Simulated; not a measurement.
System: L1₂ (Cu3Au-type) Pt3Co. Method: HSE06 (plane waves, PAW).

Settings: plane-wave cutoff 460 eV, 8×8×8 k mesh, Fermi–Dirac smearing 0.05 eV, spin-polarised with parallel moments, scalar-relativistic PAW data made under PBE.

The cell has the measured lattice: a = 3.8310 Å, b = 3.8310 Å, c = 3.8310 Å, α = 90.00°, β = 90.00°, γ = 90.00°.

Problem. Give the computed magnetic moment (largest site, within a sphere).

Solution. 
* **magnetic moment (largest site, within a sphere)**: 2.46 μB

Note: cell and atoms aren't relaxed at this level (pressure 9.8 GPa).

Moments are spin moments.

Spin–orbit coupling is not included.

Static lattice: no zero-point or thermal effects.

The result took roughly 9 core-minutes.

The program is a code for electronic structure.
